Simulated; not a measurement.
Base system: CdS in the zinc blende structure (space group F-43m, No. 216; a = 5.878 Å). Axes: x, y, z lie along the cube axes.

Computed with an electronic-structure code, r2SCAN, PAW, cutoff 500 eV, no SOC.

For the base:

* **Shortest interatomic distance**: 2.545 Å
* **Band gap**: 1.54 eV
* **Valence-band top at Γ**: 0.00, 0.00, 0.00 eV

One thing is altered: the cell is stretched by 2.00 % along z with no lateral relaxation; the atoms relax in the strained cell.

### Question
Estimate the effect on the shortest interatomic distance.

### Answer
The shortest interatomic distance increases by 0.017 Å, from 2.545 Å to 2.562 Å.

### Question
How does this affect the band gap?

### Answer
The band gap shrinks by 0.067 eV, from 1.54 eV to 1.48 eV.

### Question
How does this affect the stress?

### Answer
The stress (xx, yy, zz, yz, xz, xy; compression positive) amounts to (-1.02, -1.02, -1.43, 0.00, 0.00, 0.00) GPa.

### Question
What does the calculation give for the valence-band top at Γ after the change?

### Answer
The valence-band top at Γ (three highest levels, from the VBM) changes from 0.00, 0.00, 0.00 eV to 0.00, 0.00, -0.06 eV.

Whether these cells are dynamically stable was not tested.
